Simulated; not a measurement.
The reference is BaS in the rock salt structure (space group Fm-3m, No. 225).

```yaml
crystal:
  lattice:
    - [0.00000, 3.21440, 3.21440]
    - [3.21440, 0.00000, 3.21440]
    - [3.21440, 3.21440, 0.00000]
  atoms:
    - { symbol: Ba, position: [0.00000, 0.00000, 0.00000] }
    - { symbol: S, position: [0.50000, 0.50000, 0.50000] }
```

Cartesian axes are those of the cell as printed.

Method: plane-wave PAW DFT at the PBE level (unnamed code 420 eV), no spin-orbit coupling.

The change: the cell is scaled by 1.0200 in all directions; the atoms relax in the strained cell.

Predict the stress tensor and what it implies for the stiffness.

Stress of the strained cell less that of the base (GPa, compression positive):
```
  -2.17    0.00    0.00
   0.00   -2.17    0.00
   0.00    0.00   -2.17
```

Then B = −ΔP/(ΔV/V₀) with ΔV/V₀ = 0.0612 gives secant stiffness values (nonlinear terms included at this strain): B ≈ 35 GPa.

As a check, the harmonic strain energy −½ V₀ Δσ:ε is 13 meV/atom; the computed energy rise is 15 meV/atom.

No phonon test of stability was made.
